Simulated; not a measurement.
**SiRh (P2₁3, No. 198, 8 atoms in the cell; start mp-1483)**

Calculation: r²SCAN+rVV10 (PAW).

Numerical settings: plane-wave cutoff 560 eV, 12×12×12 k mesh, Fermi–Dirac smearing 0.05 eV, no spin polarisation, scalar-relativistic PAW data made under PBE.

Cell (relaxed at this level):

RhSi is taken in the cubic space group P2₁3 (No. 198), Pearson symbol cP8. Cell: a = b = c = 4.6732 Å, α = β = γ = 90.00°. Si on 4a is surrounded by 7 Rh at 2.477–2.521 Å. Rh on 4a has 7 Si at 2.477–2.521 Å and 6 Rh at 2.885 Å. (Neighbours: up to the widest gap in distance over summed covalent radii, below 1.35, at either atom; cation-cation and far metal-metal contacts left out.)

- band gap = none

Note: the relaxation could not lower the start's symmetry, so the cell can be a saddle point above a distorted one.

Spin–orbit coupling is not included.

Static lattice: no zero-point or thermal effects.

A start named mp-… is a Materials Project structure, which need not be a measured phase.
